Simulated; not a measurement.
Consider Ti in the hcp (Mg type) structure (space group P6_3/mmc, No. 194; a = 2.901 Å, c = 4.591 Å).

The other end (x = 1) is Sc in the hcp (Mg type) structure (space group P6_3/mmc, No. 194): 23.65 Å³/atom, gap zero.

All numbers come from PBEsol, no spin-orbit coupling.

Before the change:

The volume per atom is 16.73 Å³.

The change: a fraction x = 0.25 of the Ti sites is given to Sc, ordered in a cell of 8 atoms (starting symmetry Pmmn) and fully relaxed.

Tabulated Pauling electronegativity and covalent radius: Ti 1.54, 1.60 Å; Sc 1.36, 1.70 Å.

Starting cell:

```
CELL_PARAMETERS angstrom
     -2.99761     0.00000     0.00000
      0.00000     0.00000    -4.74367
      0.00000   -10.38403     0.00000
ATOMIC_POSITIONS crystal
  Ti 0.00000 0.25000 0.83333
  Ti 0.50000 0.25000 0.58333
  Sc 0.00000 0.25000 0.33333
  Ti 0.50000 0.25000 0.08333
  Sc 0.50000 0.75000 0.91667
  Ti 0.00000 0.75000 0.66667
  Ti 0.50000 0.75000 0.41667
  Ti 0.00000 0.75000 0.16667
```

Task: Estimate the effect on the mixing energy.

Result: The mixing energy comes out as +0.05 eV/atom (to 0.01 eV only: unlike meshes or grids).

Task: How does this affect the volume per atom?

Result: The volume per atom grows by 1.387 Å³ to 18.11 Å³.

Each cell is one ordered arrangement of few atoms, which overstates ordering effects compared with a random alloy. No phonon test of stability was made. The final runs are not spin-polarised.
